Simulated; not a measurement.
A stack in vacuum: HfS2 (√13×√13) on GaSe (√12×√12), twisted by 196.1° (HfS2 octahedral (1T); layers strained to one cell).

Method: PBE+D3(BJ) (plane waves to 420 eV, PAW). No spin–orbit coupling; PBE gaps are too small against experiment. Its k-point mesh 3×3×1, Fermi–Dirac width 0.01 eV. A dipole correction is on.

Q: Predict its spacing, binding, gap and band alignment.

A: The gap between facing atomic planes is 3.24 Å and the step of the vacuum level across the stack (top less bottom) is +0.10 eV. The in-plane strain of HfS2 against the same sheet relaxed alone is +0.1 % and the interaction energy of the frozen layers comes out as -17.8 meV/Å². The interaction energy without the D3 term at this geometry comes out as +3.3 meV/Å². The PBE gap over the mesh and listed points off it is 0.68 eV and the valence and conduction edges under the vacuum level of the lower face comes out as 5.71 and 5.03 eV. The valence and conduction offsets, upper less lower, from the shift of the potential inside the sheets is -0.42 and -1.23 eV and the pair of offsets from the separate layers' vacuum levels comes out as -0.53 and -1.33 eV. The alignment is type II (staggered).
